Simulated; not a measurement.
A (111) superlattice of 4 double layers of BAs and 5 of GaN (both in the zinc blende type), in-plane lattice that of BAs; the cell holds B4As4Ga5N5 (GaN held in this type, which need not be the stable form). The layers are 11.1 Å (BAs) and 12.9 Å (GaN) thick, and the averaged potential energy of an electron has a slope of -5.6 MV/cm × e in BAs.

Calculation: PBE (plane waves to 420 eV, PAW). Scalar-relativistic, without spin–orbit coupling. Its k-point mesh 9×9×1, Fermi–Dirac width 0.01 eV.

What slope would periodicity ask of GaN if the potential steps at the two interfaces cancelled, and what drop builds up across BAs?

The potential must return over a period, so the slope in GaN is −(-5.6) × 11.1 / 12.9 = +4.9 MV/cm × e if the steps at the two interfaces cancel; the supercell shows +7.3, so this simple estimate fails here: the two interfaces are bonded differently and their steps need not cancel, and in layers this thin a fitted slope is itself rough. The drop across BAs is 0.63 eV.
